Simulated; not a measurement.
TlBr: response to strain

Take TlBr in the CsCl type structure (space group Pm-3m, No. 221; a = 4.053 Å) as the base. Axes: x, y, z lie along the cube axes.

Strains are applied to the cell and any free atomic positions relax; under biaxial strain the out-of-plane vector relaxes too.

Calculations: plane-wave PAW DFT at the PBE level (unnamed code 420 eV), spin-orbit coupling left out.

Notes on the quantities. energy relative to the base: free energy F; in-plane stress: mean in-plane stress (compression positive).

| variant | energy relative to the base | electron mass | out-of-plane strain | in-plane stress |
|---|---|---|---|---|
| base | 0 meV/atom | 0.18 mₑ along k, 0.24 mₑ across (at X) | – | – |
| biaxial strain −2.50 %, plane normal [001], relaxed out of plane | +5.3 meV/atom | – | +1.77 % | +1.0 GPa |
| biaxial strain −2.00 %, plane normal [001], relaxed out of plane | +3.3 meV/atom | – | +1.39 % | ? |
| biaxial strain −1.50 %, plane normal [001], relaxed out of plane | +1.9 meV/atom | 0.17 mₑ along k, 0.23 mₑ across (at X) | +1.02 % | +0.6 GPa |
| biaxial strain −1.00 %, plane normal [001], relaxed out of plane | +0.8 meV/atom | 0.17 mₑ along k, 0.24 mₑ across (at X) | +0.66 % | +0.4 GPa |
| biaxial strain −0.50 %, plane normal [001], relaxed out of plane | +0.2 meV/atom | 0.18 mₑ along k, 0.24 mₑ across (at X) | +0.31 % | +0.2 GPa |
| biaxial strain +1.00 %, plane normal [001], relaxed out of plane | +0.8 meV/atom | 0.18 mₑ along k, 0.24 mₑ across (at X) | -0.64 % | -0.4 GPa |
| biaxial strain +2.00 %, plane normal [001], relaxed out of plane | +3.3 meV/atom | 0.18 mₑ along k, 0.25 mₑ across (at X) | -1.21 % | ? |
| biaxial strain +2.50 %, plane normal [001], relaxed out of plane | +5.1 meV/atom | 0.18 mₑ along k, 0.25 mₑ across (at X) | -1.47 % | -0.9 GPa |
| biaxial strain +3.00 %, plane normal [001], relaxed out of plane | +7.2 meV/atom | 0.18 mₑ along k, 0.25 mₑ across (at X) | -1.72 % | -1.1 GPa |

Problem. What belongs in the blanks?

Solution. 
- biaxial strain −2.00 %, plane normal [001], relaxed out of plane, in-plane stress: +0.8 GPa
- biaxial strain +2.00 %, plane normal [001], relaxed out of plane, in-plane stress: -0.8 GPa

Spin-orbit coupling, missing from the scalar runs, can matter with Tl. The levels and masses belong to the bands next to the band gap. Masses are band curvatures over ±0.01 Å⁻¹ around the edge. Along k means along the line from Γ to the band edge. Stability against distortions was not tested.
